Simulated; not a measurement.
# Defect calculation: Cl on the O site (Cl_O) in rutile SnO2

Computed with PBE, PAW (plane waves to 420 eV). Cell: 72 sites, 2×2×3; final energies on a 2×2×2 shifted mesh. Site at the start: the O site. Energies of charged states are corrected for periodic images (point charge plus alignment at distant sites). Dielectric constants: PBE linear response of the host. Host gap at this level: 0.68 eV. Finite-size and sampling errors can reach tenths of an eV here. The semilocal functional narrows the gap, so deep levels can fall outside it. Spin–orbit coupling is left out, which matters little here, as the band edges are mainly O 2p and Sn 5s states. Each state is the lowest found from its start.

Formation energies E_f are given with the Fermi level at the valence-band maximum. Chemical conditions: O-rich (Δμ(O) = 0.00 eV, Δμ(Cl) = -0.024 eV, bounded by SnCl4 (P2_1/c); only phases computed here count, gases as isolated molecules at 0 K); Sn-rich (Δμ(O) = -2.31 eV, Δμ(Cl) = -1.47 eV, bounded by litharge SnO, SnCl2 (P2_1/c); only phases computed here count, gases as isolated molecules at 0 K). Reference phases: Cl: Cl2 molecule in a box, O: O2 molecule in a box.

```
charge         moment (μB)  largest move off a lattice site (Å)  image correction with alignment (eV)  E_f, O-rich (eV)  E_f, Sn-rich (eV)
------  ------------------  -----------------------------------  ------------------------------------  ----------------  -----------------
+1      not spin-polarised                                 0.36                                  0.31              1.91               1.04
0*                quenched                                 0.37                                     –                 –                  –
−1†     not spin-polarised                                 0.37                                 -0.13                 –                  –
```

* At this level the carrier isn't localised at the defect: at charge 0 electrons occupy the conduction band. Such a state is shallow or no state of the defect, and this cell gives it no level.

† Not settled in this cell, so no level is given: charge −1: carriers not clearly localised, level within 0.1 eV of a band edge or past it.

Starting moments that weren't kept: charge 0 began with 1 μB and ended with 0.0.

Flagged in the runs: a host whose relaxation on this sampling wasn't shown to rest, a strain field that reaches the edge of the cell.

All states together cost around 90 core-minutes (rough).
